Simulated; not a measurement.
Consider NaMgF$_{3}$ in the cubic perovskite structure (space group Pm-3m, No. 221; a = 3.955 Å; a cell from a computed database, its experimental status unchecked).

(Cell as relaxed with PBE.)

Levels (PAW): PBE (420 eV, no spin-orbit coupling); r2SCAN (500 eV, scalar-relativistic without spin-orbit coupling).

Each level relaxes its own structure.

```
quantity                         PBE  r2SCAN
-------------------  ---------------  ------
volume per atom             12.37 Å³     [?]
lattice parameter a          3.955 Å     [?]
band gap                     5.92 eV     [?]
gap character        indirect, R → Γ     [?]
electron mass                0.55 mₑ     [?]
```

Problem. Given the PBE results, estimate those of r2SCAN.

Solution. 
- volume per atom, r2SCAN: 11.75 Å³
- lattice parameter a, r2SCAN: 3.887 Å
- band gap, r2SCAN: 7.07 eV
- gap character, r2SCAN: indirect, R → Γ
- electron mass, r2SCAN: 0.56 mₑ

PBE's volume per atom lies 0.62 Å³ above r2SCAN's (5.3 %); PBE's lattice parameter a lies 0.068 Å above r2SCAN's (1.7 %); PBE's band gap lies 1.144 eV below r2SCAN's; the two agree on the gap character. Neither level is exact; r2SCAN is the comparison here, not a measurement.

Effective masses come from finite differences of ±0.01 Å⁻¹. Whether these cells are dynamically stable was not tested. Many cubic perovskites are stable only at high temperature; tilts and polar distortions were not tested.
